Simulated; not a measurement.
PbTiO3 under a change: biaxial strain −3.61 %, plane normal [001], relaxed out of plane

Base system: PbTiO₃ in the cubic perovskite structure (space group Pm-3m, No. 221; a = 3.919 Å). Axes: x, y, z lie along the cube axes.

Perturbation: compressive biaxial strain of 3.61 % in the plane normal to [001], as in epitaxy on a mismatched substrate; the out-of-plane cell vector and the atoms relax.

The values are results of PBEsol (PAW; 420 eV plane waves; no SOC), not measurements. Settings: 9×9×9 k-points, 0.05 eV Fermi–Dirac smearing.

| quantity | base | changed | shift |
|---|---|---|---|
| volume per atom | 12.04 Å³ | 11.55 Å³ | -0.49 Å³ |
| space group | Pm-3m (No. 221) | P4/mmm (No. 123) | – |
| energy relative to the base (free energy F) | 0 meV/atom | +38 meV/atom | +38 meV/atom |
| band gap | 1.57 eV | 1.32 eV | -0.25 eV |
| gap character | – | indirect, X → Γ | – |
| smallest direct gap | 1.57 eV | 1.33 eV | -0.248 eV |
| out-of-plane strain | – | +3.26 % | – |
| ratio −ε⊥/ε∥ | – | 0.90 | – |
| mean in-plane stress (compression positive) | – | +15.1 GPa | – |

Final structure (turned so that z lies along the plane normal):

```yaml
crystal:
  lattice:
    - [3.77776, 0.00000, 0.00000]
    - [0.00000, 3.77776, 0.00000]
    - [0.00000, 0.00000, 4.04702]
  atoms:
    - { symbol: Pb, position: [0.00000, 0.00000, 0.00000] }
    - { symbol: Ti, position: [0.50000, 0.50000, 0.50000] }
    - { symbol: O, position: [0.00000, 0.50000, 0.50000] }
    - { symbol: O, position: [0.50000, 0.50000, 0.00000] }
    - { symbol: O, position: [0.50000, 0.00000, 0.50000] }
```

With Pb present, leaving out spin-orbit coupling can change the band edges. Stability against distortions was not tested. The final runs are not spin-polarised. Many cubic perovskites are stable only at high temperature; tilts and polar distortions were not tested. This is not the structure that PbTiO3 has at room temperature and ambient pressure. Labels are those of the standard path for the cell's own space group.
